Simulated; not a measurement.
We consider PbTe (within 0.1 Å of P6₃/mmc, No. 194, 8 atoms in the cell; start mp-2517816; high-pressure phase), described by PBEsol (plane waves, PAW).

Settings: plane-wave cutoff 520 eV, 4×8×4 k mesh (along the axes of the cell as run), Fermi–Dirac smearing 0.01 eV, scalar-relativistic PAW data made under PBE.

Cell (relaxed at this level):

Space group P6₃/mmc (No. 194); a = 4.4732 Å, b = 4.4732 Å, c = 7.8345 Å, α = 90.00°, β = 90.00°, γ = 120.00°

| atom | site | symmetry | x | y | z |
|---|---|---|---|---|---|
| Te | 2c | -6m2 | 0.3333 | 0.6667 | 0.2500 |
| Pb | 2a | -3m. | 0.0000 | 0.0000 | 0.0000 |
(The calculation used a cell of 8 atoms; values per cell refer to that cell.)

**Question.** Predict the bulk modulus B0.

**Answer.** 
bulk modulus B0: 40.8 GPa

The run finds no gap.

Note: the bulk modulus is −V dP/dV from two relaxed cells at ±2 % in volume.

Spin–orbit coupling is not included; it can open a gap where bands touch, and shift volumes and moduli.

The computed numbers hold no vibrational or temperature effects.

Computing time: roughly 8 core-minutes.

A start named mp-… is a Materials Project structure, which need not be a measured phase.

The program is a code for electronic structure.
